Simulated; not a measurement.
Start of a relaxation of C3N monolayer:

```xyz
8
Lattice="4.8600 0.0000 0.0000 -2.4300 4.2089 0.0000 0.0000 0.0000 18.0000" Properties=species:S:1:pos:R:3 pbc="T T T"
C      1.2298     0.7100     9.0000
C      0.0000     1.4200     9.0000
C      3.6302     0.7100     9.0000
C      1.2002     3.4989     9.0000
C      2.4300     2.7889     9.0000
C     -1.2002     3.4989     9.0000
N      0.0000     2.8059     9.0000
N      2.4300     1.4030     9.0000
```

Calculation: PBE+D3(BJ) (plane waves to 420 eV, PAW). Scalar-relativistic, without spin–orbit coupling. Its k-point mesh 9×9×1, Fermi–Dirac width 0.01 eV.

Held fixed: cell quantities c, alpha, beta; free forces relaxed under 0.01 eV/Å.

What does it relax into, and how much energy is released?

The energy falls by 0.067 eV, and the end has space group P6/mmm, which the start had and the run cannot lower.

```xyz
8
Lattice="4.8575 0.0000 0.0000 -2.4287 4.2067 0.0000 0.0000 0.0000 18.0000" Properties=species:S:1:pos:R:3 pbc="T T T"
C      1.2144     0.7011     9.0000
C      0.0000     1.4023     9.0000
C      3.6431     0.7011     9.0000
C      1.2143     3.5056     9.0000
C      2.4287     2.8044     9.0000
C     -1.2143     3.5056     9.0000
N      0.0000     2.8045     9.0000
N      2.4287     1.4022     9.0000
```
